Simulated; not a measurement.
(AlAs)6/(GaAs)6 zinc blende (001) superlattice on AlAs, space group P-4m2.

```yaml
crystal:
  lattice:
    - [4.05122, 0.00000, 0.00000]
    - [0.00000, 4.05122, 0.00000]
    - [0.00000, 0.00000, 34.44630]
  atoms:
    - { symbol: Al, position: [0.00000, 0.00000, 0.99989] }
    - { symbol: As, position: [0.50000, 0.00000, 0.04145] }
    - { symbol: Al, position: [0.50000, 0.50000, 0.08302] }
    - { symbol: As, position: [0.00000, 0.50000, 0.12459] }
    - { symbol: Al, position: [0.00000, 0.00000, 0.16616] }
    - { symbol: As, position: [0.50000, 0.00000, 0.20772] }
    - { symbol: Al, position: [0.50000, 0.50000, 0.24928] }
    - { symbol: As, position: [0.00000, 0.50000, 0.29084] }
    - { symbol: Al, position: [0.00000, 0.00000, 0.33241] }
    - { symbol: As, position: [0.50000, 0.00000, 0.37398] }
    - { symbol: Al, position: [0.50000, 0.50000, 0.41555] }
    - { symbol: As, position: [0.00000, 0.50000, 0.45696] }
    - { symbol: Ga, position: [0.00000, 0.00000, 0.49888] }
    - { symbol: As, position: [0.50000, 0.00000, 0.54065] }
    - { symbol: Ga, position: [0.50000, 0.50000, 0.58239] }
    - { symbol: As, position: [0.00000, 0.50000, 0.62416] }
    - { symbol: Ga, position: [0.00000, 0.00000, 0.66594] }
    - { symbol: As, position: [0.50000, 0.00000, 0.70772] }
    - { symbol: Ga, position: [0.50000, 0.50000, 0.74949] }
    - { symbol: As, position: [0.00000, 0.50000, 0.79127] }
    - { symbol: Ga, position: [0.00000, 0.00000, 0.83304] }
    - { symbol: As, position: [0.50000, 0.00000, 0.87479] }
    - { symbol: Ga, position: [0.50000, 0.50000, 0.91655] }
    - { symbol: As, position: [0.00000, 0.50000, 0.95848] }
```

Level of theory: PBE (plane waves to 420 eV, PAW). Spin–orbit coupling is left out; PBE gaps are too small against experiment. Its k-point mesh 8×8×1, Fermi–Dirac width 0.01 eV.

### Question
List the levels next to the gap at Γ of this cell's own (folded) zone, from the top of the valence band (the table ends after a fixed count of bands, which can cut a degenerate set).

### Answer
| band | E − E_v (eV) |
|---|---|
| v4 | -0.337 |
| v3 | -0.097 |
| v2 | 0.000 |
| v1 | 0.000 |
| c1 | 0.753 |
| c2 | 1.248 |
| c3 | 1.432 |
| c4 | 1.664 |
